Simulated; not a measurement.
Antifluorite Li₂Te, treated with HSE06 (plane waves, PAW).

Settings: plane-wave cutoff 460 eV, 8×8×8 k mesh, Fermi–Dirac smearing 0.01 eV, scalar-relativistic PAW data made under PBE.

A third-order Birch–Murnaghan fit to the energies gives V0 = 22.679 Å³/atom, B0 = 27.3 GPa, B′ = 3.9.

```
V (Å³/atom)  P (GPa)
-----------  -------
21.542           [?]
22.108           [?]
22.414         0.327
22.675         0.003
23.242           [?]
23.809           [?]
```

Q: Estimate the withheld pressures from this fit; the answers are the runs' own values.

A: 
- 21.542, P (GPa): 1.553
- 22.108, P (GPa): 0.730
- 23.242, P (GPa): -0.641
- 23.809, P (GPa): -1.210

The formula P = (3/2) B0 (x^(7/3) − x^(5/3)) [1 + (3/4)(B′ − 4)(x^(2/3) − 1)] with x = V0/V meets the computed pressures within 0.01 GPa when these rounded values are put in.

Measured, for comparison: equilibrium volume per atom 23.06 Å³/atom (temperature not stated, no zero-point or thermal correction; as tabulated in Syrotyuk et al. (2015), arXiv:1510.06546). Computed (rounded) less measured: equilibrium volume per atom -1.6 %. A static lattice is as a rule a little smaller and stiffer than an uncorrected measurement, which narrows the difference in the equilibrium volume per atom and would widen misses of the other sign.

Spin–orbit coupling is not included.
